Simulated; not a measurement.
**Relaxation of the atoms of SrMg₂ (P6_3/mmc, 12 atoms in the cell) at several settings**

```
SrMg2
1.0
    6.48380     0.00000     0.00000
   -3.24190     5.61514     0.00000
    0.00000     0.00000    10.45140
Sr Mg
4 8
Direct
  0.33333   0.66667   0.06071
  0.66667   0.33333   0.56071
  0.33333   0.66667   0.43929
  0.66667   0.33333   0.93929
  0.00000   0.00000   0.00000
  0.00000   0.00000   0.50000
  0.83315   0.66630   0.25000
  0.16685   0.83315   0.75000
  0.33370   0.16685   0.25000
  0.16685   0.33370   0.75000
  0.83315   0.16685   0.25000
  0.66630   0.83315   0.75000
```

Base: PBEsol, default PAW files made with PBE. Its settings: basis.ecutwfc = 420 eV; kpoints.mp_grid.grid = 5 5 3; hamiltonian.xc = pbesol; hamiltonian.pseudopotentials = {kind: paw} (the program's default PAW files); scf.occupations.method = cold; scf.occupations.width = 0.2 eV. Starting volume 31.71 Å³ per atom.

Each line gives the change from the base single point and the result:

- atoms moved at random; relax: default → atoms; relax.f_tol: default → 0.005 eV/Å: pressure -1.02 GPa; largest force (vector length) 0.005 eV/Å; relaxation steps 4; free energy against the base single point 0.0 meV/atom.
- atoms moved at random; scf.convergence.dr2_threshold: default (1e-07 eV) → 0.001 eV; relax: default → atoms; relax.f_tol: default → 0.03 eV/Å: pressure -1.02 GPa; largest force (vector length) 0.016 eV/Å; relaxation steps 3; free energy against the base single point 0.0 meV/atom.
- atoms moved at random; relax: default → atoms; relax.f_tol: default → 0.1 eV/Å: pressure -1.00 GPa; largest force (vector length) 0.112 eV/Å; relaxation steps 2; free energy against the base single point 0.8 meV/atom.

The starting cell comes from a database of published, mostly measured structures (it also holds non-ambient and calculated ones), without a prior relaxation at this level. The program's pressure includes its estimate of the finite-basis (Pulay) stress.

Keys are those of the program.
